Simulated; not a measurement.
Terminations of the (100) face of zinc-blende AlN (a metastable polymorph) against the chemical potential of N. Δμ(N) runs from -2.69 eV (Al-rich) to 0 (N-rich), a span set by the bulk's formation energy; reservoirs: fcc Al, ½ N2(g). Values are surface energies in J/m², without vibrational terms. Labels give the top and bottom planes; other terminations than these are not in the comparison. The slabs are relaxed in 1×1 cells, which leaves out reconstructions with larger cells, such as dimer rows, that can lower the energy of this polar face.

These are PBE (plane waves to 420 eV, PAW) values and carry that method's errors.

Terminations: N / N (excess 1 N); Al / Al (excess 1 Al).

Task: Which termination is lowest at each limit, and at what surface energy?

Result: Al-rich: Al / Al (excess 1 Al), 2.54 J/m²; N-rich: Al / Al (excess 1 Al), 4.76 J/m².
